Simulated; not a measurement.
Effect of x(Bi) = 0.375, 12 atoms, P1 on MoP2

Start from MoP2 (space group Cmc2_1, No. 36; a = 3.124 Å, b = 11.142 Å, c = 4.952 Å; a cell from a computed database, its experimental status unchecked).

The other end (x = 1) is Bi2Mo (space group Cmc2_1, No. 36; a hypothetical phase, not in the database extracts checked): 23.78 Å³/atom, gap zero; this end may not be an ambient phase.

Now apply this change: Bi replaces 37.5 % of the P, ordered in a cell of 12 atoms (starting symmetry P1) and fully relaxed.

Computed with PBEsol, scalar-relativistic without spin-orbit coupling. Settings: 9×9×7 k-points, 0.05 eV Fermi–Dirac smearing, for the changed cell.

The volume per atom goes up by 4.09 Å³ (14.36 Å³ → 18.45 Å³) and the density increases by 2.66 g/cm³ to 8.74 g/cm³. The band gap remains zero and the mixing energy comes out as +0.15 eV/atom (to 0.01 eV only: unlike meshes or grids) (against an end that may be hypothetical). The deviation of the volume from the linear (Vegard-type) interpolation is +3.1 %.

Final structure:

```yaml
crystal:
  lattice:
    - [5.93148, 0.00000, 0.00000]
    - [2.40701, 5.44018, 0.00000]
    - [1.79568, -0.79105, 6.86191]
  atoms:
    - { symbol: Mo, position: [0.17137, 0.25727, 0.09790] }
    - { symbol: Mo, position: [0.71069, 0.71865, 0.08902] }
    - { symbol: Mo, position: [0.04033, 0.94512, 0.83873] }
    - { symbol: Mo, position: [0.53777, 0.46321, 0.83327] }
    - { symbol: P, position: [0.97963, 0.37985, 0.83801] }
    - { symbol: P, position: [0.46476, 0.90782, 0.86323] }
    - { symbol: P, position: [0.13649, 0.67607, 0.09572] }
    - { symbol: Bi, position: [0.63677, 0.23184, 0.18877] }
    - { symbol: Bi, position: [0.81749, 0.56414, 0.45399] }
    - { symbol: Bi, position: [0.22797, 0.92725, 0.39205] }
    - { symbol: P, position: [0.21986, 0.53464, 0.64775] }
    - { symbol: P, position: [0.70688, 0.04416, 0.66159] }
```

Cost of the whole job for the changed cell (relaxation, final SCF and bands): about 40 core-minutes (a rough figure).

These are small ordered cells, not random alloys; other orderings at the same x differ. With Bi present, leaving out spin-orbit coupling can change the band edges. Whether these cells are dynamically stable was not tested. The final runs are not spin-polarised. Bi3Mo4P5 has a high density of states at the Fermi level and may be magnetic at this level. Under x(Bi) = 0.375, 12 atoms, P1 the cell changed shape so far that it is another structure.
